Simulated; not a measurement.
## A computed series for ZnS: response to strain

The parent structure is ZnS in the zinc blende structure (space group F-43m, No. 216; a = 5.297 Å).

Strains are applied to the cell and any free atomic positions relax.

All numbers come from LDA (PAW; 420 eV plane waves; scalar-relativistic without spin-orbit coupling).

Candidates:
(a) isotropic strain −3.00 %
(b) isotropic strain +0.50 %
(c) isotropic strain +1.50 %
(d) isotropic strain −1.00 %

Notes on the quantities. energy relative to the base: free energy F.

**Question.** Order them by energy relative to the base, highest first.

**Answer.** (a) isotropic strain −3.00 % (+45 meV/atom), (c) isotropic strain +1.50 % (+9.7 meV/atom), (d) isotropic strain −1.00 % (+4.7 meV/atom), (b) isotropic strain +0.50 % (+1.1 meV/atom)

No phonon test of stability was made.
